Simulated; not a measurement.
By hand: formation energy of CsAg (Fd-3m) from the elements

We look at the formation energy of CsAg (Fd-3m) from the elements. Reaction: Cs (bcc) + Ag (fcc) → CsAg (Fd-3m). The sign is products less reactants. The value is per atom of the solid.

CsAg (Fd-3m), 4 atoms in the cell; this is a structure built by hand that this text hasn't matched to a measured one. Conventional cell: a = 8.611 Å, b = 8.611 Å, c = 8.611 Å, α = 90.00°, β = 90.00°, γ = 90.00°.

Method: PAW, neutral cells at 0 K with nuclei at rest, on structures from PBE. The program runs with its default PAW set. Other levels take these structures, unless marked own geometry. The lattices are those relaxed with PBE, so at other levels the solids can be strained, which adds to the spread. A dispersion term (D3(BJ), or D4 for r2SCAN) was computed beside these levels and is taken off wherever the name lacks it. Spin-orbit coupling is left out.

Total energies of the cells in eV, at zero smearing width. They compare only within one column; the weights balance every element.

| cell | atoms | weight | r2SCAN | r2SCAN (own geometry) |
|---|---|---|---|---|
| CsAg (Fd-3m) | 4 | +1 | -26579.02577 | -26579.04464 |
| Cs (bcc) | 1 | −2 | -5685.92245 | -5685.92473 |
| Ag (fcc) | 1 | −2 | -7603.94022 | -7603.94578 |

r2SCAN: (-26579.02577) − 2 × (-5685.92245) − 2 × (-7603.94022) = 0.700 eV; dividing by 4 atoms gives 0.17 eV/atom.

r2SCAN (own geometry): (-26579.04464) − 2 × (-5685.92473) − 2 × (-7603.94578) = 0.696 eV; dividing by 4 atoms gives 0.17 eV/atom.

What follows from the r2SCAN value: A formula unit of CsAg has 2 atoms, so it forms with 0.1749 × 2 = 0.350 eV, or 33.8 kJ/mol at 96.485 kJ/mol per eV.
